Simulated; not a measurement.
How far to go with the plane-wave cutoff: Cd (P-3m1, 2 atoms in the cell)

```
Cd
1.0
    1.48553    -2.57301     0.00000
    1.48553     2.57301     0.00000
    0.00000     0.00000     5.60314
Cd
2
Direct
  0.33333   0.66667   0.25892
  0.66667   0.33333   0.75000
```

Method: PBE (plane waves, PAW).

Base settings: basis.ecutwfc = 420 eV; kpoints.mp_grid.grid = 13 13 6; hamiltonian.xc = pbe; hamiltonian.pseudopotentials = {kind: paw} (the program's default PAW files); scf.occupations.method = gaussian; scf.occupations.width = 0.1 eV.

The second cell is the first with its lattice scaled by 0.98.

The mesh stays at the base's, so the ladder's end is converged at best in this setting alone.

The first pressure column holds the program's estimate of the finite-basis (Pulay) stress, which hides part of the cutoff error; the other is without it.

Only quantities that move along the ladder and can be compared are tabulated.

The count of work is k-points × plane waves × bands × iterations; it is no time. 

The starting cell has typed, rounded lattice constants, without a prior relaxation at this level. Its lattice was rescaled by up to half a per cent. One atom was moved a little off its site on purpose. In the base run, with a pressure of about 3 GPa the cell is away from its equilibrium volume at this level.

| basis.ecutwfc | free energy less the last step's (meV/atom) | energy of the compressed cell less the first (meV/atom) | pressure (GPa) | pressure without the Pulay estimate (GPa) | largest difference of a force vector from the last step's (eV/Å) | count of work / last |
|---|---|---|---|---|---|---|
| 145 eV | 93891.49 | -229.05 | -33.10 | -2295.71 | 0.164 | 0.092 |
| 170 eV | 39575.73 | 64.10 | -0.17 | -1198.88 | 0.527 | 0.094 |
| 190 eV | 18939.06 | 90.39 | 10.95 | -671.85 | 0.442 | 0.11 |
| 210 eV | 8658.67 | 122.31 | 8.97 | -357.49 | 0.204 | 0.13 |
| 230 eV | 3766.96 | 93.62 | 5.92 | -179.70 | 0.001 | 0.13 |
| 250 eV | 1561.15 | 41.27 | 3.26 | -85.16 | 0.021 | 0.14 |
| 295 eV | 163.43 | 43.43 | 3.29 | -10.06 | 0.006 | 0.15 |
| 335 eV | 14.70 | 43.38 | 3.32 | 1.82 | 0.000 | 0.20 |
| 380 eV | 3.11 | 43.44 | 3.34 | 3.29 | 0.000 | 0.23 |
| 420 eV | 2.15 | 43.43 | 3.34 | 3.27 | 0.000 | 0.27 |
| 460 eV | 0.96 | 43.41 | 3.34 | 3.28 | 0.000 | 0.30 |
| 505 eV | 0.34 | 43.42 | 3.34 | 3.32 | 0.000 | 0.36 |
| 565 eV | 0.20 | 43.42 | 3.34 | 3.33 | 0.000 | 0.42 |
| 630 eV | 0.12 | 43.41 | 3.34 | 3.33 | 0.000 | 0.48 |
| 735 eV | 0.07 | 43.41 | 3.34 | 3.33 | 0.000 | 0.62 |
| 840 eV | 0.03 | 43.40 | 3.33 | 3.33 | 0.000 | 0.74 |
| 1010 eV | 0.00 | 43.40 | 3.33 | 3.33 | 0.000 | 1.0 |

Coarsest basis.ecutwfc that holds the forces within 0.005 eV/Å of the last step, with all finer ones: 335 eV, at 0.20 of the last step's count of work; the step before is off by 0.006 eV/Å.

Coarsest basis.ecutwfc that holds the energy of the compressed cell less the first within 0.2 meV/atom of the last step, with all finer ones: 295 eV, at 0.15 of the last step's count of work; the step before is off by 2.1 meV/atom.

Coarsest basis.ecutwfc that holds the pressure without the Pulay estimate within 1 GPa of the last step, with all finer ones: 380 eV, at 0.23 of the last step's count of work; the step before is off by 1.5 GPa.

The energy difference between the two cells stays within 1 meV/atom of the last step's from 295 eV on, the total only from 460 eV on: much of the error is common to both cells and cancels.

At the lowest cutoff the pressure without the Pulay estimate lies 2300 GPa under the last step's, the usual sign of Pulay stress in an incomplete plane-wave basis.

Keys are those of the program.
